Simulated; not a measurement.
zinc blende AlN, (110) cell, strained to ZnO (AlN held in this type, which need not be the stable form; held in plane at the lattice of ZnO): strain +4.89 and +4.88 % in plane, -1.77 % along the normal after relaxing.

```xyz
4
Lattice="3.2656 0.0000 0.0000 0.0000 4.6181 0.0000 0.0000 0.0000 3.0583" Properties=species:S:1:pos:R:3 pbc="T T T"
Al     0.0000     0.0126     0.0000
N      1.6328     1.1419     0.0000
Al     1.6328     2.3217     1.5291
N      0.0000     3.4510     1.5291
```

Levels used, each named beside its values: PBE (plane waves to 420 eV, PAW); PBE with spin-orbit coupling (plane waves to 420 eV, PAW); HSE06 (plane waves to 420 eV, PAW). Geometries and values that name no level are of the first. Values not marked SOC have no spin–orbit coupling; PBE gaps are too small against experiment. Its k-point mesh 10×7×10, Fermi–Dirac width 0.01 eV. HSE06 ran on meshes of its own (6×4×7); its edges and gaps are taken over the mesh and over extra points off it, mostly where PBE has its edges.

All levels ran on one geometry.

```tsv
level	mesh	gap (eV)	valence edge over the mean potential (eV)	conduction edge (eV)
PBE	10×7×10	2.91	3.22	6.13
HSE06	6×4×7	(withheld)	(withheld)	(withheld)
PBE+SOC	10×7×10	2.91	3.22	6.13
```

### Question
What belongs in the gaps?

### Answer

- HSE06, gap (eV): 4.10
- HSE06, valence edge over the mean potential (eV): 2.31
- HSE06, conduction edge (eV): 6.41
